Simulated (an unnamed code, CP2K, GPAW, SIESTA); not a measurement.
**ZnO (P6_3mc, 4 atoms in the cell) computed with different codes at matched settings**

Band-structure calculation.

```
ZnO
1.0
    3.23735     0.00000     0.00000
   -1.61868     2.80363     0.00000
    0.00000     0.00000     5.22206
Zn O
2 2
Direct
  0.66667   0.33333   0.50059
  0.33333   0.66667   0.00059
  0.66667   0.33333   0.87972
  0.33333   0.66667   0.37972
```

Shared settings, as the unnamed code writes them: kpoints.mp_grid.grid = 8 8 5; scf.occupations.method = fermi_dirac; scf.occupations.width = 0.02 eV. Potentials and cutoffs stand in the table.

| code | model | gap along the path (eV) | smallest direct gap (eV) | cutoff |
|---|---|---|---|---|
| SIESTA | GGA PBE, numerical atomic orbitals DZP, PseudoDojo PBE standard norm-conserving potentials (rewritten from UPF to PSML) | 1.13 | 1.13 | grid 300 Ry |
| CP2K | PBE, GPW, DZVP-MOLOPT-SR-GTH basis, GTH-PBE potentials (GTH_POTENTIALS) | 0.80 | 0.80 | grid 600 Ry |
| GPAW | PBE, GPAW PAW datasets PBE (gpaw-data 1.0.1) | 0.79 | 0.79 | 950 eV |
| unnamed code | PBE, default PAW files | 0.80 | 0.80 | default |

The spread over the programs that give each value: gap along the path within 0.34 eV; smallest direct gap within 0.34 eV.

SIESTA and CP2K use small atom-centred bases, whose incompleteness enters pressures, forces and empty levels differently from a plane-wave cutoff.

In the gap along the path, SIESTA stands apart from the plane-wave programs.

The starting cell comes from a database of computed structures (which also holds hypothetical and non-ambient phases and stackings), without a prior relaxation at this level.

Left out of this page: Quantum ESPRESSO and FLEUR (not drawn, or without a comparable value).

Keys are those of the unnamed code.
